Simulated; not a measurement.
Consider this model of amorphous germanium oxide (Ge₃₀O₆₀).

```
CELL_PARAMETERS angstrom
     11.28398     0.00000     0.00000
      0.00000    11.28398     0.00000
      0.00000     0.00000    11.28398
ATOMIC_POSITIONS crystal
  Ge 0.84320 0.66630 0.16584
  Ge 0.96995 0.63855 0.39874
  Ge 0.84769 0.88072 0.74012
  Ge 0.72785 0.12737 0.69177
  Ge 0.24531 0.28827 0.22257
  Ge 0.22922 0.21300 0.79012
  Ge 0.31995 0.46977 0.76988
  Ge 0.40502 0.62671 0.53748
  Ge 0.41974 0.86360 0.78839
  Ge 0.63884 0.70353 0.75630
  Ge 0.35265 0.80694 0.20149
  Ge 0.66809 0.46184 0.18507
  Ge 0.62462 0.83639 0.26042
  Ge 0.05973 0.22050 0.01345
  Ge 0.90264 0.12618 0.23479
  Ge 0.49724 0.97549 0.04535
  Ge 0.92704 0.44554 0.86822
  Ge 0.27311 0.68037 0.96394
  Ge 0.28471 0.03157 0.58279
  Ge 0.86620 0.35524 0.61503
  Ge 0.63349 0.16374 0.16969
  Ge 0.43129 0.16288 0.37003
  Ge 0.80216 0.97509 0.46439
  Ge 0.20420 0.80501 0.44546
  Ge 0.71671 0.57671 0.53095
  Ge 0.43715 0.43584 0.34192
  Ge 0.50072 0.25942 0.80641
  Ge 0.99527 0.71608 0.93025
  Ge 0.00948 0.33657 0.38657
  Ge 0.63343 0.48002 0.92276
  O  0.85963 0.87977 0.57969
  O  0.94920 0.44432 0.71213
  O  0.02332 0.56393 0.90142
  O  0.17218 0.30382 0.08640
  O  0.30553 0.53459 0.91345
  O  0.40305 0.06066 0.48342
  O  0.33967 0.76851 0.51792
  O  0.07731 0.71848 0.48086
  O  0.59910 0.32796 0.90722
  O  0.01069 0.11166 0.11833
  O  0.22324 0.81065 0.28925
  O  0.96450 0.27435 0.52395
  O  0.12304 0.14891 0.88781
  O  0.51078 0.92746 0.89855
  O  0.68883 0.89574 0.38994
  O  0.75146 0.63499 0.67176
  O  0.35464 0.40202 0.21250
  O  0.87282 0.73401 0.02795
  O  0.17530 0.94662 0.50888
  O  0.77027 0.08816 0.16291
  O  0.44765 0.38525 0.72583
  O  0.91302 0.02686 0.36070
  O  0.35401 0.68777 0.09881
  O  0.13197 0.74079 0.00347
  O  0.56207 0.60816 0.52967
  O  0.82058 0.03251 0.77635
  O  0.30583 0.77775 0.84657
  O  0.56953 0.12208 0.30778
  O  0.36932 0.19257 0.86240
  O  0.70260 0.70884 0.21789
  O  0.91127 0.27781 0.27886
  O  0.34777 0.97677 0.71335
  O  0.67938 0.30999 0.15735
  O  0.01400 0.49010 0.40971
  O  0.15601 0.29625 0.35235
  O  0.57593 0.14364 0.73074
  O  0.58967 0.52503 0.06571
  O  0.61789 0.91469 0.12550
  O  0.81680 0.65360 0.43716
  O  0.96953 0.69803 0.25358
  O  0.78992 0.26773 0.71872
  O  0.53468 0.12857 0.05179
  O  0.51545 0.78093 0.69315
  O  0.35363 0.54606 0.41262
  O  0.97586 0.81524 0.80669
  O  0.94911 0.31909 0.95965
  O  0.78614 0.50267 0.90410
  O  0.72689 0.81589 0.81894
  O  0.56325 0.59342 0.83860
  O  0.58487 0.48552 0.31583
  O  0.75577 0.42474 0.52491
  O  0.44266 0.30692 0.43295
  O  0.31913 0.58038 0.66065
  O  0.32436 0.15558 0.25338
  O  0.81841 0.51024 0.18128
  O  0.21364 0.15842 0.64291
  O  0.36059 0.93885 0.11381
  O  0.47769 0.79314 0.29743
  O  0.73118 0.09571 0.53738
  O  0.19963 0.36724 0.77245
```

Methods: PBE, scalar-relativistic without spin-orbit coupling; r2SCAN, scalar-relativistic without spin-orbit coupling. Neutral PBE cell, which sets geometry, pressure and energy: sampling: a 2×2×2 Γ-centred mesh; Fermi-Dirac width 0.02 eV; no spin polarisation.

Preparation: random packing, a CHGNet melt and quench, and a DFT relaxation. O atoms were pushed apart under 1.9 Å during the dynamics, to hinder bonds among them. The hot cell started wider than the set density and was brought back towards it in steps. It is the lowest in DFT energy of 4 quenches. It is a model cell: composition and starting density were chosen by hand, and all elements were melted together. No dispersion term was used. Its density started from a set value of 3.89 and ended at 3.63 g/cm³. Cooling (nominally 84 K/ps over its main leg) ran many orders faster than in experiment, which tends to leave more defects and strain. A cell of this size samples the disorder only roughly. The volume was free in the relaxation, at fixed shape.

Problem. Give the pressure, the energy against reference phases and the spacing of the highest filled and lowest empty levels.

Solution. 
| Item | Value |
|---|---|
| Pressure on a 2×2×2 Γ-centred mesh | 0.04 GPa |
| Largest force and stress component on that mesh (the relaxation ran on the zone centre alone) | 0.02 eV/Å and 1.1 GPa |
| Energy relative to quartz-type GeO2 (lowest mix at this level among the phases computed, not always the ambient ones) | 0.073 eV/atom |
| Level gap on a 2×2×2 Γ-centred mesh (PBE) | 2.83 eV |
| Level gap at the zone centre (PBE) | 2.84 eV |
| Level gap at the zone centre (r2SCAN) | 3.44 eV |
| Distance between the nearest levels spread over more than a fifth of the atoms or a third of the atoms of their main element (six at least) (PBE, zone centre) | 2.92 eV |

Problem. At PBE and the zone centre, how localised are the states just below and above the Fermi level (participation number: the atoms over which a state spreads)?

Solution. The highest filled state is spread over 6.3 atoms' worth, largest on O54, with weights by element (charge in smoothed Voronoi cells) O 0.97, Ge 0.03. The lowest empty state is spread over 77.6 atoms' worth, largest on Ge23, with weights by element (charge in smoothed Voronoi cells) O 0.63, Ge 0.37.

At PBE the levels at the filled edge of the gap are localised (band-tail or defect states).

Bonds are counted up to Ge-Ge 2.81 Å, Ge-O 2.02 Å, O-O 1.58 Å. Two cations that share two anions don't count as bonded, nor two that share one unless they lie closer than Ge-Ge 2.57 Å.

Added carriers, by the program with PBE, scalar-relativistic without spin-orbit coupling on the zone centre alone. Charged cells keep the cell fixed and stand in a uniform background, with no image correction, at a width of 0.01 eV; where the count is odd the moment is locked at 1 μB, unless the neutral cell bore moments. Each starts from the undistorted neutral geometry alone. PBE's self-interaction favours spread-out carriers, so it can miss traps that a hybrid finds.

Problem. What happens at PBE when the cell takes an extra electron and the atoms relax?

Solution. Relaxation lowers the charged cell by 0.02 eV. The largest moves are O49 0.04 Å, O54 0.03 Å, O83 0.03 Å, O86 0.03 Å. The level that holds the added charge spreads over 77.4 atoms' worth, most on Ge23 (weight 0.03): a carrier spread over the cell. No bond crosses its cut-off with a change of over 0.15 Å. Made neutral again at that geometry, the cell lies +0.02 eV from the neutral start.

Problem. What happens at PBE when the cell takes a hole and the atoms relax?

Solution. Relaxation lowers the charged cell by 0.04 eV. The largest moves are O60 0.07 Å, O68 0.06 Å, O57 0.05 Å, O54 0.05 Å. No bond crosses its cut-off with a change of over 0.15 Å. Made neutral again at that geometry, the cell lies +0.07 eV from the neutral start.
